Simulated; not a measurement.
# Effect of biaxial strain −2.50 %, plane normal [111], relaxed out of plane on KI

Take KI in the rock salt structure (space group Fm-3m, No. 225; a = 7.182 Å) as the base. Axes: x, y, z lie along the cube axes.

The change: compressive biaxial strain of 2.50 % in the plane normal to [111], as in epitaxy on a mismatched substrate; the out-of-plane cell vector and the atoms relax.

Calculations: PBE (PAW, without spin-orbit coupling). Settings: 8×8×8 k-points, 0.05 eV Fermi–Dirac smearing.

The volume per atom falls by 1.17 Å³ (46.32 Å³ → 45.15 Å³) and the space group changes from Fm-3m (No. 225) to R-3m (No. 166). The shortest interatomic distance drops by 0.028 Å to 3.563 Å and the energy rises by 2.9 meV/atom. The pressure (mean of the normal stresses, compression positive) goes from zero to 0.27 GPa and the band gap hardly moves (3.86 eV against 3.85 eV). The gap character remains direct at Γ and the electron mass goes from 0.34 mₑ (at Γ) to 0.32 mₑ out of plane, 0.34 mₑ in plane (at Γ). The valence-band top at Γ (three highest levels, from the VBM) becomes 0.00, 0.00, -0.13 eV (base: 0.00, 0.00, 0.00 eV) and the valley order (the lowest conduction-band minima on the path, energy above the VBM, named in the base's zone) goes from Γ 3.86 eV; X along ⟨100⟩ 5.02 eV to Γ 3.85 eV; X along [010] 4.92 eV. The out-of-plane strain comes out as +2.54 % and the ratio −ε⊥/ε∥ amounts to 1.02. The mean in-plane stress (compression positive) comes out as +0.4 GPa.

With I present, leaving out spin-orbit coupling can change the band edges. Masses are band curvatures over ±0.01 Å⁻¹ around the edge. No phonon test of stability was made. Labels are those of the standard path for the cell's own space group.
